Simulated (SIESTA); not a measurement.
## How far to go with the cutoff of the real-space grid: Y (P-3m1, 2 atoms in the cell)

```
CELL_PARAMETERS angstrom
      1.81953    -3.15151     0.00000
      1.81953     3.15151     0.00000
      0.00000     0.00000     5.71281
ATOMIC_POSITIONS crystal
  Y  0.33333 0.66667 0.25875
  Y  0.66667 0.33333 0.75000
```

Method: GGA PBE, numerical atomic orbitals DZP, PseudoDojo PBE standard norm-conserving potentials (rewritten from UPF to PSML) (SIESTA 5.4.2).

Base settings: XC.functional = GGA; XC.authors = PBE; potentials = PseudoDojo PBE standard; PAO.BasisSize = DZP; PAO.EnergyShift = 0.01 Ry; MeshCutoff = 300 Ry; kgrid.MonkhorstPack = 4 4 2; OccupationFunction = MP; OccupationMPOrder = 0; ElectronicTemperature = 0.1 eV.

The mesh stays at the base's, so the ladder's end is converged at best in this setting alone.

Only quantities that move along the ladder and can be compared are tabulated.

The starting cell has typed, rounded lattice constants, without a prior relaxation at this level. Its lattice was rescaled by up to half a per cent. One atom was moved a little off its site on purpose. Values carry the incompleteness of an atom-centred basis. Without a gap this mesh is coarse (it stands for a supercell whose shortest vector is 11 Å).

| MeshCutoff | free energy less the last step's (meV/atom) | pressure (GPa) |
|---|---|---|
| 105 Ry (110 Ry used) | -2.28 | -0.04 |
| 120 Ry (135 Ry used) | -0.69 | -0.09 |
| 150 Ry (160 Ry used) | -0.57 | -0.09 |
| 180 Ry (195 Ry used) | -0.14 | -0.10 |
| 240 Ry (247 Ry used) | -0.12 | -0.11 |
| 270 Ry (285 Ry used) | -0.07 | -0.12 |
| 300 Ry (305 Ry used) | -0.04 | -0.13 |
| 330 Ry (347 Ry used) | -0.03 | -0.13 |
| 360 Ry (361 Ry used) | -0.03 | -0.13 |
| 405 Ry (439 Ry used) | -0.02 | -0.11 |
| 525 Ry (542 Ry used) | 0.00 | -0.11 |
| 720 Ry (780 Ry used) | 0.00 | -0.12 |

Coarsest MeshCutoff that holds the pressure within 0.05 GPa of the last step, with all finer ones: 120 Ry (135 Ry used); the step before is off by 0.08 GPa.

Coarsest MeshCutoff that holds the free energy within 0.5 meV/atom of the last step, with all finer ones: 180 Ry (195 Ry used); the step before is off by 0.57 meV/atom.

Left out of this page: 1 run of the series outside the window shown, repeating another row's setting, or not comparable.
